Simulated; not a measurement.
Data:

End structure of the (100) surface of rutile IrO2 in its 1x1 cell (cut with top plane O, bottom plane O), outermost plane spacing 0.87 Å in the ideal cut:

```
CELL_PARAMETERS angstrom
      3.17991     0.00000     0.00000
      0.00000     4.52920     0.00000
      0.00000     0.00000    27.00000
ATOMIC_POSITIONS crystal
  O  0.00000 0.63716 0.29578
  Ir 0.50000 0.50129 0.33105
  O  0.00000 0.28725 0.36125
  O  0.50000 0.79121 0.38632
  Ir 0.00000 0.00049 0.41557
  O  0.50000 0.19938 0.44698
  O  0.00000 0.69774 0.46889
  Ir 0.50000 0.50000 0.50000
  O  0.00000 0.30226 0.53111
  O  0.50000 0.80062 0.55302
  Ir 0.00000 0.99951 0.58443
  O  0.50000 0.20879 0.61368
  O  0.00000 0.71275 0.63875
  Ir 0.50000 0.49871 0.66895
  O  0.00000 0.36284 0.70422
```

Model: 15-atom slab, Ir5O10, 10.8 Å thick at the start, 12x8x1 mesh, Fermi-Dirac 0.1 eV, dipole correction, single point; on the structure that PBE left under its start's symmetry; no spin, no spin-orbit, no U.

**Question.** What work function of the top face does r2SCAN, at the PBE geometry run with an electronic-structure code give?

**Answer.** 6.24 eV

**Question.** Predict the surface energy (mean of both faces) from r2SCAN, at the PBE geometry.

**Answer.** 151 meV/Å^2
